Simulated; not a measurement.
A structure of hcp Sc (1 0 0) on wurtzite GaN (1 0 0) (film strained to the substrate, started from cuts of the bulks and a machine-learned relaxation; slabs Ga10N10 and Sc8, which can lie off the formulas) off equilibrium:

```xyz
28
Lattice="5.2431 0.0000 0.0179 0.0000 3.2185 -0.0425 0.1012 -1.2141 24.8988" Properties=species:S:1:pos:R:3 pbc="T T T"
Ga     3.4010     0.5240    -1.1356
Ga     5.1418     0.5857     2.0375
N      5.4426     0.5425     0.0580
N      1.9313     0.5972     2.1415
Ga     2.6080     2.2211     3.0843
Ga     5.2572     2.2449     4.8839
N      4.5686     2.2113     3.0149
N      1.9823     2.2468     4.9284
Ga     2.6536     0.6494     5.8578
Ga     5.2947     0.6731     7.6831
N      4.6178     0.6478     5.8356
N      2.0158     0.6741     7.7188
Ga     2.6723     2.2956     8.6178
Ga     5.2947     2.3212    10.4016
N      4.6368     2.2946     8.5738
N      2.0156     2.3241    10.4940
Ga     2.5950     0.7282    11.5079
Ga     6.1794     0.7705    14.5414
N      4.6207     0.7251    11.3758
N      2.9234     0.7575    13.4779
Sc     0.7803     2.4097    16.8615
Sc     4.2841     2.3609    13.0671
Sc     0.7573     0.8500    19.7194
Sc     3.4279     0.7895    15.6532
Sc     0.7665    -0.7104    22.7311
Sc     3.3924    -0.7634    18.5609
Sc     1.6596     0.9447    25.2912
Sc     3.3699     0.8855    21.3727
```

The numbers are results of PBE (plane waves to 420 eV, PAW), not measurements. Spin–orbit coupling is left out; the runs are not spin-polarised. Its k-point mesh 6×10×1, Fermi–Dirac width 0.05 eV.

Q: What forces act on the atoms (eV/Å, in the order given), and what is the pressure?

A: 
```
atom      Fx      Fy      Fz
----  ------  ------  ------
Ga1    0.443   0.013   0.300
Ga2   -0.089   0.010   0.360
N3    -1.037   0.016  -0.728
N4     0.159   0.010   0.134
Ga5   -0.138  -0.019  -0.111
Ga6    0.052  -0.014  -0.137
N7    -0.066  -0.005  -0.302
N8     0.028  -0.002   0.139
Ga9   -0.142  -0.001  -0.007
Ga10  -0.162   0.002   0.033
N11    0.052  -0.001  -0.132
N12    0.025   0.003   0.049
Ga13   0.045   0.005   0.150
Ga14  -0.063   0.003   0.056
N15    0.052  -0.002  -0.212
N16   -0.199  -0.001   0.280
Ga17  -0.155  -0.005  -0.469
Ga18   0.570  -0.006  -0.193
N19    0.131  -0.008  -0.114
N20   -1.127   0.002   0.703
Sc21   0.230   0.009  -0.028
Sc22   0.590   0.005  -0.159
Sc23   0.055   0.006  -0.040
Sc24  -0.108   0.001  -0.245
Sc25  -0.011   0.017   0.213
Sc26   0.032  -0.018   0.148
Sc27   0.558  -0.027   0.073
Sc28   0.274   0.005   0.241
```

Pressure: 0.93 GPa.
